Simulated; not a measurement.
# How far PBE and r2SCAN part for CsSnI3

Start from CsSnI₃ in the cubic perovskite structure (space group Pm-3m, No. 221; a = 6.271 Å).

(Cell as relaxed with PBE; a pressure of about 0.11 GPa remains, so its full relaxation would be slightly larger.)

Levels (PAW, earlier PAW set): PBE (420 eV, spin-orbit coupling left out); r2SCAN (500 eV, no spin-orbit coupling).

Each level relaxes its own structure.

| quantity | PBE | r2SCAN |
|---|---|---|
| volume per atom | 49.33 Å³ | 48.25 Å³ |
| lattice parameter a | 6.271 Å | 6.225 Å |
| band gap | 0.45 eV | 0.46 eV |
| gap character | direct at R | direct at R |
| electron mass (degenerate bands, along [100]) | 0.035, 0.75, 0.75 mₑ | 0.032, 0.78, 0.78 mₑ |
| hole mass | 0.048 mₑ | 0.042 mₑ |

PBE's volume per atom lies 1.08 Å³ above r2SCAN's (2.2 %); PBE's lattice parameter a lies 0.046 Å above r2SCAN's (0.7 %); the band gaps are the same within what the leftover pressure in the PBE cell can shift; the two agree on the gap character. Neither level is exact; r2SCAN is the comparison here, not a measurement.

Spin-orbit coupling, left out here, splits the threefold conduction-band edge at R (mainly Sn 5p) and narrows the gap strongly, so neither the gaps nor the electron masses should be set against measurement. Masses are band curvatures over ±0.01 Å⁻¹ around the edge. Stability against distortions was not tested. Many cubic perovskites are stable only at high temperature; tilts and polar distortions were not tested.
